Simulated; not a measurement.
Terminations of the (100) surface of rock-salt TaC, measured from the surface 'clean 1x1'. Atoms come from or go to: Ag: fcc Ag, B: alpha boron, C: graphite, Cr: bcc Cr, antiferromagnetic, Mg: hcp Mg, Mo: bcc Mo, N: ½ N2(g), Ru: hcp Ru, Ta: bcc Ta, V: bcc V, Zr: hcp Zr. ΔE is the energy of forming the row's surface from that one (negative: more stable at these reservoirs); the vacuum level's shift is aligned on the shared bottom. No zero-point or thermal terms. These are constructed structures in small cells; real faces may alloy, dewet or reconstruct in larger ones, and not all known structures of the face are among them. Slabs of six TaC planes, plus any added layer, Fermi-Dirac smearing of 0.1 eV. Bottom of the slabs: a bare face, its two planes held. Relaxed from the named starts with such symmetry as they have, on meshes of like density; energies extrapolated to zero smearing; no spin-orbit coupling, no U. Spin-polarised runs, if any, are marked in brackets, and their order is one that fits the cell; the others ran without spin. A dash marks a value that is undefined for that row (no clear gap, or no work function of a gapped slab) or was not read reliably on its mesh.

These are PBE (plane waves to 420 eV, PAW) values and carry that method's errors.

```csv
surface,atoms added per 1x1,ΔE per 1x1 (eV),shift of the vacuum level (eV),work function (eV)
"Cr on half the Ta sites of the top plane, c(2x2) [spin, 1.8 μB a cell]","+0.5 Cr, -0.5 Ta",1.15,0.42,4.14
"half the Ta sites of the top plane empty, c(2x2)",-0.5 Ta,2.96,1.37,5.13
"a layer of Ag, one atom over each Ta",+1 Ag,?,0.40,4.11
"V on all Ta sites of the second plane [spin start, no net moment]","-1 Ta, +1 V",0.41,0.06,3.76
"Zr on half the Ta sites of the top plane, c(2x2)","-0.5 Ta, +0.5 Zr",?,-0.44,3.27
"Mg on half the Ta sites of the top plane, c(2x2)","+0.5 Mg, -0.5 Ta",1.12,0.17,3.88
B on all C sites of the top plane,"+1 B, -1 C",?,0.93,4.60
"a layer of Ru, one atom over each C",+1 Ru,1.13,0.05,3.75
"N on half the C sites of the top plane, c(2x2)","-0.5 C, +0.5 N",-0.50,-0.09,3.59
"Ru on half the Ta sites of the top plane, c(2x2)","+0.5 Ru, -0.5 Ta",1.75,0.57,4.30
"a layer of Ru, one atom over each Ta",+1 Ru,3.26,1.07,4.81
Mo on all Ta sites of the top plane,"+1 Mo, -1 Ta",?,0.51,4.21
```

Q: Fill in the missing entries.

A: 
- a layer of Ag, one atom over each Ta, ΔE per 1x1 (eV): 0.69
- Zr on half the Ta sites of the top plane, c(2x2), ΔE per 1x1 (eV): -0.33
- B on all C sites of the top plane, ΔE per 1x1 (eV): -0.04
- Mo on all Ta sites of the top plane, ΔE per 1x1 (eV): 1.51
